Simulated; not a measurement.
```yaml
crystal:
  lattice:
    - [5.61312, -0.00074, 0.00014]
    - [0.00030, 9.22300, -0.02192]
    - [-0.00015, -0.01126, 4.96557]
  atoms:
    - { symbol: Ti, position: [0.57961, 0.37504, 0.29465] }
    - { symbol: Ti, position: [0.55260, 0.87503, 0.29464] }
    - { symbol: Ti, position: [0.92785, 0.37498, 0.79470] }
    - { symbol: Sn, position: [0.91873, 0.87499, 0.79468] }
    - { symbol: Ti, position: [0.42334, 0.13006, 0.78979] }
    - { symbol: Ti, position: [0.42331, 0.61993, 0.79947] }
    - { symbol: Ti, position: [0.07367, 0.12726, 0.29370] }
    - { symbol: Ti, position: [0.07366, 0.62279, 0.29569] }
    - { symbol: O, position: [0.87300, 0.48747, 0.12572] }
    - { symbol: O, position: [0.86397, 0.99489, 0.14067] }
    - { symbol: O, position: [0.63107, 0.48895, 0.62690] }
    - { symbol: O, position: [0.62752, 0.99071, 0.61846] }
    - { symbol: O, position: [0.14469, 0.01813, 0.61440] }
    - { symbol: O, position: [0.13207, 0.50902, 0.62889] }
    - { symbol: O, position: [0.36520, 0.01093, 0.11681] }
    - { symbol: O, position: [0.37615, 0.50863, 0.12797] }
    - { symbol: O, position: [0.37613, 0.24135, 0.46135] }
    - { symbol: O, position: [0.36517, 0.73906, 0.47251] }
    - { symbol: O, position: [0.13207, 0.24098, 0.96047] }
    - { symbol: O, position: [0.14467, 0.73186, 0.97496] }
    - { symbol: O, position: [0.63107, 0.26106, 0.96240] }
    - { symbol: O, position: [0.62749, 0.75930, 0.97084] }
    - { symbol: O, position: [0.87301, 0.26250, 0.46366] }
    - { symbol: O, position: [0.86395, 0.75509, 0.44868] }
```

Levels used, each named beside its values: PBE (plane waves to 420 eV, PAW); HSE06 (plane waves to 420 eV, PAW). Geometries and values that name no level are of the first. No spin–orbit coupling; the runs are not spin-polarised. Its k-point mesh 4×2×4, Fermi–Dirac width 0.01 eV. HSE06 ran on meshes of its own (3×2×3); its edges and gaps are taken over the mesh and over extra points off it, mostly where PBE has its edges.

Problem. Give the composition and order of this alloy cell, and its volume, bond lengths and gap.

Solution. A 24-atom cell of (Ti,Sn)O2 started in the polar orthorhombic (Pca2_1) structure, site fractions Ti 0.875, Sn 0.125, short-range order -0.14 among the nearest mixed sites of the first mixed sublattice (0 is random, a negative value favours unlike neighbours), space group P2 at the end.
| Item | Value |
|---|---|
| volume per atom | 10.71 Å³ |
| O–Ti bonds (within 1.22 times the sum of covalent radii) | 1.993 Å on average, from 1.856 to 2.207 (42) |
| O–Sn bonds (within 1.22 times the sum of covalent radii) | 2.081 Å on average, from 2.040 to 2.141 (6) |
| check of the structure type | not passed: over a tenth of the atoms count other neighbours than the ideal type within 1.2 times their shortest bond (scaled by covalent radii), so no mixing enthalpy is given |
| PBE gap over the mesh and listed points off it | 2.44 eV |
| HSE06 gap (3×2×3 mesh) | 3.98 eV |
